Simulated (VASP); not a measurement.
**GaAs: stress against strain**

GaAs (zinc blende, F-43m, 22.018 Å³/atom and stress up to 0.20 GPa in the relaxed cell, cube axes along x, y and z) under an equal strain ε along x and y, with z held. LDA in VASP (plane waves, PAW), 480 eV, 10×10×10 Γ-centred mesh, Gaussian smearing 0.05 eV; ions are relaxed, or left where forces stay under 0.02 eV/Å, within the symmetry of each cell. Stress is positive for a compressed cell.

Here s stands for strain and y for stress xx.

```csv
strain (%),stress xx (GPa)
-1.50,2.96
-1.00,2.00
-0.50,1.08
0.00,0.20
0.50,-0.64
1.00,-1.44
1.50,-2.21
3.00,?
```

Using a straight line, estimate the missing y at s = 3.00 from the other rows, showing the fit.

Means: s 0, y 0.279. About the means, the sum of products is -12.055 and the sum of squares of s is 7.0000; the slope is their ratio. Least squares gives y = 0.279 - 1.7221·s. Residuals (row less fit): 0.098, -0.001, -0.060, -0.079, -0.058, 0.003, 0.094; standard error 0.080 (degrees of freedom: 5). The slope gives the elastic constants C11 + C12 = 172 ± 3 GPa (± standard error of the fit, which holds the terms cut off). At the withheld row, y = 0.279 - 1.7221 × 3.0 = -4.887 GPa. The calculation gives -4.23 GPa, 0.657 GPa above the prediction (9.1 % of the range of y in the table). The row lies outside the fitted rows, so this is an extrapolation. From the scatter of the fitted rows alone, a prediction at this place has a standard error of 0.124 GPa, so the miss is 5.3 times that.

A polynomial of degree 2 through the 12 other runs of the series gives -4.25 there, so most of the miss is curvature that the fit leaves out. This level leaves no gap over 0.05 eV at strain 3.00 %. Rows are the converged runs of the series near zero and its far end, less any whose ions stayed unrelaxed beside relaxed ones; series whose fitted rows scatter by over a few per cent of the range, as at a crossing or softening among them, aren't shown in this form. Most that stay on the fit to the last digits aren't either.
